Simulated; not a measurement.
Effect of x(Zn) = 0.667, 12 atoms, Cm (arrangement B) on CdS

Take CdS in the wurtzite structure (space group P6_3mc, No. 186; a = 4.164 Å, c = 6.767 Å) as the base.

The other end (x = 1) is ZnS in the wurtzite structure (space group P6_3mc, No. 186): 19.59 Å³/atom, gap 2.78 eV.

Modification: Zn replaces 66.7 % of the Cd, ordered in a cell of 12 atoms (starting symmetry Cm) and fully relaxed.

The values are results of r2SCAN, PAW, 500 eV (scalar-relativistic without spin-orbit coupling), not measurements. Settings: 9×9×4 k-points, 0.05 eV Fermi–Dirac smearing, for the changed cell.

- Volume per atom = 21.42 Å³ (base 25.40 Å³)
- Density = 4.39 g/cm³ (base 4.72 g/cm³)
- Band gap = 2.13 eV (base 1.63 eV)
- Gap character (in this cell's own zone, which can be folded) = direct at Γ (base direct at Γ)
- Valence-band top at Γ (three highest levels, from the VBM) = 0.00, -0.04, -0.18 eV (base 0.00, 0.00, -0.04 eV)
- Deviation of the volume from the linear (Vegard-type) interpolation = -0.5 %
- Bowing parameter b of this ordering, from Eg = [1−x] Eg[0] + x Eg[1] − b x [1−x] = 1.2 eV
- Mean first-shell distances = Cd–S 2.503 Å (shortest in the end compound 2.544 Å), Zn–S 2.360 Å (shortest in the end compound 2.333 Å)

Final structure:

```xyz
12
Lattice="7.2971 -1.9528 0.0000 7.2971 1.9528 0.0000 -2.5432 0.0000 9.0178" Properties=species:S:1:pos:R:3 pbc="T T T"
Zn     7.8467     0.0000     0.9606
Zn     2.0403     0.0000     4.0679
Zn    11.0250     0.0000     6.9877
Cd    12.8414     0.0000     3.5309
Zn     7.0856     0.0000     6.5100
Cd     3.9356     0.0000     0.4723
S      4.0915     0.0000     2.9712
S     -1.4185     0.0000     6.0129
S      7.3015     0.0000     8.8040
S      0.4466     0.0000     2.3043
S      9.1969     0.0000     5.4240
S      3.6218     0.0000     8.3190
```

Cost of the whole job for the changed cell (relaxation, final SCF and bands): very roughly 30 core-minutes.

These are small ordered cells, not random alloys; other orderings at the same x differ. Whether these cells are dynamically stable was not tested. Labels are those of the standard path for the cell's own space group.
